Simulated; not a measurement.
Take PbO (space group P4/nmm, No. 129; a = 4.0342 Å, c = 4.9937 Å; layered, stacked along the Cartesian z axis) as the base. Axes: x, y, z lie along a, b, c of the conventional cell.

Structures relaxed with PBE-D3(BJ) (PAW; 420 eV plane waves; no spin-orbit coupling).

Base:

Simulated powder pattern, Cu Kα1, λ = 1.54056 Å (kinematic, ideal powder, no thermal factors, no anomalous dispersion; the 14 strongest lines at most, above 2 %, up to 2θ = 90°):

```json
[
 {"2θ (°)": "28.42", "I/Imax (%)": "100", "hkl": "(101)"},
 {"2θ (°)": "31.33", "I/Imax (%)": "33", "hkl": "(110)"},
 {"2θ (°)": "35.94", "I/Imax (%)": "11", "hkl": "(002)"},
 {"2θ (°)": "44.90", "I/Imax (%)": "17", "hkl": "(200)"},
 {"2θ (°)": "48.41", "I/Imax (%)": "27", "hkl": "(112)"},
 {"2θ (°)": "54.00", "I/Imax (%)": "35", "hkl": "(211)"},
 {"2θ (°)": "58.80", "I/Imax (%)": "12", "hkl": "(202)"},
 {"2θ (°)": "60.08", "I/Imax (%)": "12", "hkl": "(103)"},
 {"2θ (°)": "65.37", "I/Imax (%)": "5.7", "hkl": "(220)"},
 {"2θ (°)": "72.77", "I/Imax (%)": "7.4", "hkl": "(301)"},
 {"2θ (°)": "74.28", "I/Imax (%)": "6.3", "hkl": "(310)"},
 {"2θ (°)": "78.04", "I/Imax (%)": "12", "hkl": "(213)"},
 {"2θ (°)": "85.38", "I/Imax (%)": "11", "hkl": "(312)"},
 {"2θ (°)": "89.74", "I/Imax (%)": "9.3", "hkl": "(321)"}
]
```

After one change:

Simulated powder pattern, Cu Kα1, λ = 1.54056 Å (kinematic, ideal powder, no thermal factors, no anomalous dispersion; the 14 strongest lines at most, above 2 %, up to 2θ = 90°):

```csv
2θ (°),I/Imax (%)
28.42,100
28.85,97
31.73,64
35.94,23
44.90,17
46.07,16
48.68,54
54.25,35
55.02,33
58.80,12
60.08,13
60.32,12
78.26,12
78.89,12
```

Problem. Which change produced these results?
A) uniaxial strain ε_xx = −1.20 %
B) uniaxial strain ε_xx = −3.00 %
C) uniaxial strain ε_xx = −1.80 %
D) uniaxial strain ε_xx = −2.40 %

Solution. D, uniaxial strain ε_xx = −2.40 %. Its volume per atom is 19.83 Å³ against 20.32 Å³, and its space group is Pmmn (No. 59).

No phonon test of stability was made. The D3 term's C6 switches between coordination references near this geometry, which can add small steps to energies.
